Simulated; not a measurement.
Consider a 80-atom cell of (In,Ga)2O3 started in the bixbyite structure, site fractions In 0.875, Ga 0.125, short-range order -0.05 in the first shell of the mixed sites (0 is random, a negative value favours unlike neighbours), space group P1 at the end. Its start:

```xyz
80
Lattice="10.1870 -0.0001 -0.0014 -0.0001 10.1871 0.0012 -0.0014 0.0012 10.1872" Properties=species:S:1:pos:R:3 pbc="T T T"
In     7.6626     2.5719     2.5717
In     2.5303     7.6135     7.6113
In     2.5616     2.5876     2.5831
In     7.6227     7.5973     7.6075
In     2.5611     7.6189     2.5773
In     7.6255     2.5730     7.6118
In     2.5319     2.5946     7.6039
In     7.6552     7.5970     2.5824
In    10.2121     2.6429     4.7339
In     5.0975     7.6531     9.8917
Ga     0.3358     5.1174     2.6111
In     5.4205     0.0079     7.6366
In     4.7598     5.1140     7.5753
In     9.8604     0.0037     2.5495
In     2.5633     0.3353     5.0701
In     7.6752     5.4078     0.0360
Ga     7.6592     4.7788     5.0764
In     2.5643     9.8621     0.0248
In     0.0194     7.5932     0.3614
In     5.0949     2.5846     5.3809
In     0.3162    -0.0064     7.6371
In     5.4348     5.0777     2.6125
In     2.5291     4.7759     0.0273
In     7.6046     9.8623     5.0591
Ga     4.7771    -0.0092     2.5509
In     9.8440     5.0767     7.5717
In     7.6060     0.3166     0.0330
Ga     2.5227     5.4034     5.0589
In     5.0679     2.5066     0.3594
In    -0.0082     7.5723     5.3834
In     5.0717     7.6304     4.7417
In     0.0014     2.5708     9.8963
O      3.5127     6.3211     9.0851
O      8.6431     1.2332     3.9817
O      1.0016     3.6317     1.3369
O      6.1811     8.6139     6.2914
O      9.0405     1.5633     1.2176
O      3.8981     6.6363     6.2409
O      6.2051     1.5803     8.9820
O      1.0843     6.5507     3.8478
O      3.9828     3.5374     8.9518
O      9.0639     8.6264     3.8794
O      1.2206     1.1635     3.5287
O      6.2910     6.1985     8.6458
O      9.0246     4.1386     3.5586
O      3.8718     9.0765     8.6202
O      3.4634     3.9542     6.0883
O      8.6241     8.9421     1.1242
O      1.0915     1.5866     6.2953
O      6.2246     6.6270     1.2486
O      3.8905     3.9827     1.5696
O      8.9711     9.0265     6.6341
O      6.3459     3.5872     3.9497
O      1.1177     8.6006     8.9787
O      8.9702     3.5733     6.2106
O      4.0798     8.7009     1.2951
O      4.1002     1.4888     3.8117
O      9.0879     6.6402     8.9552
O      6.2300     1.0446     1.6473
O      1.2698     6.0847     6.5202
O      3.8074     6.1077     3.6320
O      8.9683     1.1234     8.6260
O      6.2298     9.0921     3.4698
O      1.1964     4.0038     8.6389
O      1.6074     4.0048     3.9827
O      6.6626     8.9675     9.0580
O      1.5622     8.9587     6.1761
O      6.6508     3.8539     1.1308
O      1.2241     9.0569     1.5852
O      6.3493     4.0834     6.5493
O      9.0688     6.1361     1.6402
O      3.8794     1.1548     6.6364
O      3.5329     1.1686     1.2111
O      8.5651     6.2256     6.1263
O      3.5555     9.0239     3.9026
O      8.6210     3.8836     9.0496
O      1.5805     1.2367     9.0893
O      6.7029     6.2451     4.0601
O      1.5613     6.2630     1.2085
O      6.6438     1.2188     6.2065
```

The mixing enthalpy is taken against the end members in the bixbyite type (which need not be the stable form of Ga2O3), relaxed in the same cell and mesh.

Computed with PBE (plane waves to 420 eV, PAW). Scalar-relativistic, without spin–orbit coupling; PBE gaps are too small against experiment. Its k-point mesh 2×2×2 shifted by 0.5, 0.5, 0.5, Fermi–Dirac width 0.01 eV.

```csv
end member,weight,volume per atom (Å³),PBE gap (eV)
In2O3,0.875,13.62,0.94
Ga2O3,0.125,10.39,2.26
```

Q: Predict the alloy's volume, bond lengths, mixing enthalpy and gap.

A: 
- volume per atom: 13.20 Å³
- In–O bonds: 2.210 Å on average, from 2.134 to 2.298 (168)
- Ga–O bonds: 2.086 Å on average, from 1.990 to 2.199 (24)
- mixing enthalpy per site of the mixed sublattice: 43 meV
- departure of the mean lattice parameter from Vegard's line: under 0.15 %, inside the noise of the relaxations
- PBE gap over the mesh and listed points off it: 0.94 eV
